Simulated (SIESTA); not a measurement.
Band structure of CoAl (P1, 2 atoms in the cell).

```
CELL_PARAMETERS angstrom
      2.86000     0.00000     0.00000
      0.00000     2.86000     0.00000
      0.00000     0.00000     2.86000
ATOMIC_POSITIONS crystal
  Al 0.49913 0.50152 0.49022
  Co 0.00087 0.99848 0.00978
```

Method of the run: GGA PBE, numerical atomic orbitals DZP, PseudoDojo PBE standard norm-conserving potentials (rewritten from UPF to PSML) (SIESTA).

Settings: XC.functional = GGA; XC.authors = PBE; potentials = PseudoDojo PBE standard; PAO.BasisSize = DZP; PAO.EnergyShift = 0.01 Ry; MeshCutoff = 300 Ry; kgrid.MonkhorstPack = 8 8 8; OccupationFunction = MP; OccupationMPOrder = 0; ElectronicTemperature = 0.136 eV; MaxSCFIterations = 150; SCF.Mixer.Method = Pulay; SCF.Mixer.Weight = 0.25; SCF.Mixer.History = 8.

The starting cell has typed, rounded lattice constants, without a prior relaxation at this level. Its atoms were displaced at random from the sites of space group no. 221. Spin polarisation is off. Values carry the incompleteness of an atom-centred basis.

Levels in eV from the Fermi level, bands 7 to 12:
```
point      7      8      9     10     11    12
-----  -----  -----  -----  -----  -----  ----
Γ      -2.92  -0.78  -0.78  -0.78   6.01  6.02
X      -2.18  -1.66  -1.65  -0.67   0.18  8.51
M      -2.71  -2.71  -1.43  -1.43  -0.24  2.37
R      -3.89  -0.20  -0.20   2.35   2.35  2.36
```

Bands cross the Fermi level along this path, so the cell is metallic at this level.

Higher empty bands are left out: an atom-centred basis made for the valence describes them poorly.
